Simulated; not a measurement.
Consider Cs$_{2}$SnI$_{6}$ (space group Fm-3m, No. 225; a = 11.550 Å). Axes: x, y, z lie along the cube axes.

Structures relaxed with PBEsol, no spin-orbit coupling.

Base:

Simulated powder pattern, Cu Kα, λ = 1.54184 Å (kinematic, ideal powder, no thermal factors, no anomalous dispersion; the 8 strongest lines at most, above 2 %, up to 2θ = 90°):

```csv
2θ (°),I/Imax (%),hkl
26.74,100,(222)
30.97,82,(400)
44.37,60,(440)
52.56,45,(622)
55.09,21,(444)
71.16,18,(662)
73.31,27,(840)
81.68,20,(844)
```

After one change:

Simulated powder pattern, Cu Kα, λ = 1.54184 Å (kinematic, ideal powder, no thermal factors, no anomalous dispersion; the 8 strongest lines at most, above 2 %, up to 2θ = 90°):

```tsv
2θ (°)	I/Imax (%)
27.08	100
29.83	31
32.11	51
44.39	41
46.05	18
51.29	16
54.24	28
55.84	20
```

**Question.** Which of these changes matches the shifts?
A. isotropic strain −0.24 %
B. biaxial strain −3.47 %, plane normal [001], relaxed out of plane
C. isotropic strain +5.47 %
D. uniaxial strain ε_xx = +5.81 %

**Answer.** B, biaxial strain −3.47 %, plane normal [001], relaxed out of plane. Its volume per atom is 41.37 Å³ against 42.80 Å³, and its space group is I4/mmm (No. 139).

Whether these cells are dynamically stable was not tested. All final runs are without spin polarisation.
